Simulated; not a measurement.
Take ZnS in the wurtzite structure (space group P6_3mc, No. 186; a = 3.782 Å, c = 6.208 Å) as the base.

The change: Zr takes the place of Zn on all its sites, then cell and atoms are relaxed.

Levels (PAW): PBEsol (420 eV, no SOC); HSE06 (420 eV, spin-orbit coupling left out).

The geometry is relaxed with PBEsol. All runs are without spin polarisation; magnetic states, which are possible for Zr(II) with its two d electrons, were not tried.

| Quantity | Result |
|---|---|
| PBEsol lowest conduction level above the VBM at special points | H 0.21 eV; K 0.44 eV; M 0.62 eV; Γ 0.72 eV |

Question: Predict the lowest conduction level above the VBM at special points from HSE06.

Answer: The lowest conduction level above the VBM at special points becomes H 0.60 eV; K 0.79 eV; M 0.88 eV; Γ 1.17 eV (PBEsol: H 0.21 eV; K 0.44 eV; M 0.62 eV; Γ 0.72 eV).

The other levels were not relaxed again; they use the same geometry. The hybrid gap comes from the SCF mesh plus the semilocal run's edge points and a few special points and is an upper bound. A substituted structure can be a hypothetical phase: it was relaxed in the symmetry of its start and not tested for stability.
